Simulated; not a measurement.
Start of a relaxation of cubic BaZrO3 (0 0 1) on zinc-blende GaSb (0 0 1) (film strained to the substrate, faces as cut), prepared with a machine-learned potential:

```
CELL_PARAMETERS angstrom
      4.39298     0.00000    -0.04499
      0.00000     4.39298     0.00999
      0.80625     0.43092    28.03076
ATOMIC_POSITIONS crystal
  Ga 0.91185 0.96215 0.15173
  Ga 0.40223 0.72044 0.05311
  Ga 0.88999 0.96354 0.37382
  Ga 0.41364 0.46577 0.26234
  Ga 0.00209 0.94844 0.59239
  Ga 0.34549 0.45933 0.48370
  Sb 0.90073 0.46978 0.09294
  Sb 0.90564 0.46891 0.31814
  Sb 0.40700 0.97009 0.20635
  Sb 0.83858 0.45409 0.54208
  Sb 0.38014 0.96534 0.42984
  Ba 0.23261 0.92453 0.73431
  Zr 0.72574 0.43965 0.66145
  O  0.26282 0.43921 0.66621
  O  0.76700 0.94409 0.65823
  O  0.74318 0.44294 0.73260
  Ba 0.23567 0.89731 0.88703
  Zr 0.73638 0.40834 0.80834
  O  0.22183 0.42394 0.80725
  O  0.72372 0.93274 0.80656
  O  0.71216 0.42609 0.88191
  Zr 0.73655 0.38453 0.95429
  O  0.20251 0.40357 0.95115
  O  0.71748 0.91796 0.95086
```

Computed with PBE (plane waves to 420 eV, PAW). No spin–orbit coupling; the runs are not spin-polarised. Its k-point mesh 5×5×1, Fermi–Dirac width 0.05 eV.

Held fixed: cell quantities a, b, gamma; free forces relaxed under 0.04 eV/Å.

Q: What does it relax into, and how much energy is released?

A: The energy falls by 0.908 eV, and the end has space group P1.

```
CELL_PARAMETERS angstrom
      4.39274    -0.00008    -0.06443
     -0.00072     4.39273    -0.04783
      0.67098     0.06428    26.94241
ATOMIC_POSITIONS crystal
  Ga 0.79172 0.89784 0.14027
  Ga 0.29468 0.73823 0.03984
  Ga 0.78335 0.92884 0.37030
  Ga 0.28462 0.42841 0.25539
  Ga 0.10068 0.93663 0.58482
  Ga 0.25243 0.43563 0.48540
  Sb 0.79234 0.40012 0.08047
  Sb 0.78113 0.42576 0.31284
  Sb 0.28815 0.92465 0.19785
  Sb 0.75402 0.43469 0.54524
  Sb 0.27921 0.93242 0.42781
  Ba 0.28574 0.93010 0.73440
  Zr 0.78525 0.43376 0.66121
  O  0.33934 0.43952 0.66579
  O  0.84791 0.94504 0.65989
  O  0.83149 0.45828 0.73584
  Ba 0.29224 0.92423 0.89045
  Zr 0.78984 0.42928 0.81272
  O  0.31947 0.45404 0.81350
  O  0.81218 0.96164 0.81239
  O  0.81405 0.47486 0.88985
  Zr 0.79442 0.42600 0.96429
  O  0.30214 0.49172 0.96619
  O  0.79863 0.98108 0.95988
```
